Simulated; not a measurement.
Take KZnF$_{3}$ in the cubic perovskite structure (space group Pm-3m, No. 221; a = 4.0523 Å) as the base. Axes: x, y, z lie along the cube axes.

Calculations: PBEsol (PAW, without spin-orbit coupling).

For the base:

```
Quantity    Result
--------  --------
Pressure  0.01 GPa
```

Now apply this change: uniaxial strain ε_zz = +2.40 %, all other strain components held at zero; the atoms relax in the strained cell.

Problem. Predict the new pressure.

Solution. The pressure (mean of the normal stresses, compression positive) falls by 1.73 GPa to -1.72 GPa.

No phonon test of stability was made. Many cubic perovskites are stable only at high temperature; tilts and polar distortions were not tested.
